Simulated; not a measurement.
H on the 1x1 (111) surface of rock-salt TiN (cut with top plane Ti), one in a 2x2 cell, energies for each (31.2 Å²). Energies are against ½ H2(g), without zero-point or thermal terms; each row is named by its start.

Host crystal: rock-salt TiN, a metal or without a clear band gap (PBE).

All values below come from PBE (plane waves to 420 eV, PAW).

Problem. Which site binds most strongly?
A) over N at depth 1.1 Å
B) top Ti
C) hollow Ti-Ti-Ti over Ti at depth 2.3 Å

Solution. C, hollow Ti-Ti-Ti over Ti at depth 2.3 Å. Adsorption energies: hollow Ti-Ti-Ti over Ti at depth 2.3 Å -1.34 eV; over N at depth 1.1 Å -1.04 eV; top Ti 0.23 eV.
